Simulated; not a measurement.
Report: zincblende GaSb (F-43m), uniaxial stress along [110]

Cell and atoms are relaxed with PBEsol to each stress (compression positive); bands and masses by r2SCAN with spin-orbit coupling, rigid bands (plane waves, PAW). Strains are changes of length against the unloaded cell.

Space group F-43m (No. 216); a = b = c = 6.112 Å, α = β = γ = 90.00°

```csv
atom,site,symmetry,x,y,z
Ga,4a,-43m,0.0000,0.0000,0.0000
Sb,4d,-43m,0.7500,0.7500,0.7500
```
(The calculation used a cell of 2 atoms; values per cell refer to that cell.)

```
stress (GPa)  strain [110] (%)  strain [1−10] (%)  strain [00−1] (%)  gap (eV)  mean mₑ*
------------  ----------------  -----------------  -----------------  --------  --------
-4.50                     7.00              -0.25              -3.26    closed         -
0                            0                  0                  0     0.275         -
0.90                     -1.10               0.06               0.47     0.275         -
2.70                     -3.12               0.19               1.31     0.211     0.138
```

[110] is the direction of the load. Masses are conductivity masses at 300 K in electron masses, harmonic means over x, y and z. Closed means a gap under a few hundredths of an eV.

**Question.** From the two loads next to zero, find the secant modulus between them and the ratio of transverse to axial strain, taking [1−10].

**Answer.** Between -4.50 and 0.90 GPa the strain along [110] changes by -8.10 % and that along [1−10] by 0.31 %. The secant modulus is 5.40/0.0810 = 67 GPa and the ratio of the strains 0.04 (PBEsol, atoms relaxed). This isn't the Young modulus of small strains: at 7.00 % tension the crystal is well past its linear range and softer, as the steeper rise of stress between 0 and 0.90 GPa shows.

Masses are those of dilute carriers in rigid bands with one relaxation time, without polarons. Third decimals of gaps are kept for the arithmetic. Every relaxation keeps the zincblende phase (space group Imm2 under this load), so a transition, a distortion that breaks the symmetry or fracture can't show. The smearing differs between some rows.
